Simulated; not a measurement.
The structure below was relaxed with Kohn–Sham DFT with the PBE-D3(BJ) functional, run with PAW and 420 eV plane waves, no SOC.

```
CELL_PARAMETERS angstrom
      3.36351     0.00000     0.00000
     -1.68176     2.91289     0.00000
      0.00000     0.00000    11.35530
ATOMIC_POSITIONS crystal
  S  0.00000 0.00000 0.99662
  Ti 0.33333 0.66667 0.87037
  S  0.66667 0.33333 0.74516
  S  0.00000 0.00000 0.49662
  Ti 0.66667 0.33333 0.37037
  S  0.33333 0.66667 0.24516
```

Question: Find the space group and the Wyckoff positions.

Answer: Space group P6₃mc (No. 186); a = b = 3.364 Å, c = 11.355 Å, α = β = 90.00°, γ = 120.00°

| atom | site | symmetry | x | y | z |
|---|---|---|---|---|---|
| S | 2a | 3m. | 0.0000 | 0.0000 | 0.4966 |
| Ti | 2b | 3m. | 0.6667 | 0.3333 | 0.3704 |
| S | 2b | 3m. | 0.3333 | 0.6667 | 0.2452 |

Question: Describe the coordination.

Answer: The crystal has 6 atoms in its conventional cell. Lattice parameters: a = b = 3.364 Å, c = 11.355 Å, α = β = 90.00°, γ = 120.00°. S1 sees 3 Ti at 2.414 Å (trigonal pyramidal). Ti is surrounded by 6 S at 2.407–2.414 Å (octahedral). S2 sees 3 Ti at 2.407 Å (trigonal pyramidal). (Neighbours: up to the widest gap in distance over summed covalent radii, below 1.35, at either atom; cation-cation and far metal-metal contacts left out.)

Stability against distortions was not tested. All final runs are without spin polarisation. The cell was made from TiS2 in the CdI2 type structure (space group P-3m1, No. 164; layered, stacked along the Cartesian z axis) by this change: the layers are restacked (two layers a cell, second turned by 180° and shifted by a/√3 one way, start P6_3mc; a/√3 is a third of the long diagonal of a hexagonal layer's cell, and shifts in brackets are in units of the in-plane vectors) and relaxed.
